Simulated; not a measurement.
```
CELL_PARAMETERS angstrom
     -0.00948    -4.64985    -4.23053
      0.00948     4.64985    -4.23053
      5.36684     0.01094     4.23053
ATOMIC_POSITIONS crystal
  Ru 0.57873 0.41474 0.24741
  Ru 0.20892 0.54357 0.00020
  Ru 0.70663 0.04128 0.00020
  Ru 0.33577 0.16750 0.75371
  Ru 0.45729 0.78939 0.49642
  Ru 0.95703 0.28913 0.49642
  Ru 0.08267 0.91868 0.24741
  Ru 0.83621 0.66794 0.75371
  Ru 0.54124 0.21016 0.50139
  Co 0.16676 0.33099 0.24775
  Ru 0.66558 0.83331 0.24889
  Co 0.29222 0.95996 0.00218
  Ru 0.41444 0.58279 0.74723
  Ru 0.92008 0.08384 0.75392
  Ru 0.04175 0.70751 0.49926
  Ru 0.79467 0.45921 0.00388
```
Starting moments (μB, in the order of the record's atoms Ru Ru Ru Ru Ru Ru Ru Ru Ru Co Ru Co Ru Ru Ru Ru): 0.0 0.0 0.0 0.0 0.0 0.0 0.0 0.0 0.0 1.7 0.0 1.7 0.0 0.0 0.0 0.0.

Calculation: r2SCAN (plane waves to 500 eV, PAW). Spin–orbit coupling is left out. Its k-point mesh 6×6×6, Fermi–Dirac width 0.05 eV.

Question: The cell above is already relaxed at this level. Work out from it the composition and order of the alloy, its volume per atom and its bond lengths.

Answer: A 16-atom cell of (Ru,Co) started in the hexagonal close-packed structure, site fractions Ru 0.875, Co 0.125, short-range order -0.05 among the nearest mixed sites of the first mixed sublattice (0 is random, a negative value favours unlike neighbours), space group Cm at the end.
```
Property                                                                                         Result
---------------------------------------------------------  --------------------------------------------
volume per atom                                                                                13.20 Å³
Ru–Ru bonds (within 1.22 times the sum of covalent radii)  2.657 Å on average, from 2.609 to 2.717 (73)
Co–Ru bonds (within 1.22 times the sum of covalent radii)  2.641 Å on average, from 2.595 to 2.700 (22)
Co–Co bonds (within 1.22 times the sum of covalent radii)   2.663 Å on average, from 2.663 to 2.663 (1)
```
